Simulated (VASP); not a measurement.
## InP: band gap against strain

InP (zinc blende, F-43m, 25.380 Å³/atom and stress up to 0.02 GPa in the relaxed cell, cube axes along x, y and z) under an equal strain ε along all three axes. PBEsol in VASP (plane waves, PAW), 480 eV, 10×10×10 Γ-centred mesh, Gaussian smearing 0.05 eV; ions are relaxed, or left where forces stay under 0.02 eV/Å, within the symmetry of each cell. Gaps are the smallest on the run's k-mesh, which can miss an edge that lies off it, without spin-orbit coupling; in all rows the valence edge lies at Γ and the conduction edge at Γ. Runs with a gap under 0.1 eV are left out.

Here s stands for strain and Eg for gap.

```csv
strain (%),gap (eV)
-1.00,0.732
-0.50,0.651
0.00,0.570
0.50,0.490
1.00,0.410
2.50,?
```

Q: Fit Eg against s with a straight line, and predict the withheld value at s = 2.50.

A: Means: s 0, Eg 0.5706. About the means, the sum of products is -0.40250 and the sum of squares of s is 2.5000; the slope is their ratio. Least squares gives Eg = 0.5706 - 0.16100·s. Residuals (row less fit): 0.0004, -0.0001, -0.0006, -0.0001, 0.0004; standard error 0.0005 (degrees of freedom: 3). Over these rows the gap moves by -16.10 ± 0.03 eV per unit strain, or -5.4 eV per unit of ln V. At the withheld row, Eg = 0.5706 - 0.16100 × 2.5 = 0.1681 eV. The calculation gives 0.172 eV, 0.0039 eV above the prediction (0.7 % of the range of Eg with the withheld row included). The row lies outside the fitted rows, so this is an extrapolation. The scatter of the fitted rows lies at the last printed digit.

A polynomial of degree 2 through the 11 other runs of the series gives 0.171 there, so a smooth curvature of the gap with strain accounts for most of the miss; both band edges stay at Γ. Spin-orbit coupling is left out, which can shift this property for InP. Rows are the converged runs of the series near zero and its far end; series whose fitted rows scatter by over a few per cent of the range, as at a crossing or softening among them, aren't shown in this form, nor equations of state whose B0' disagrees with the runs' pressures. Most that stay on the fit to the last digits aren't either.
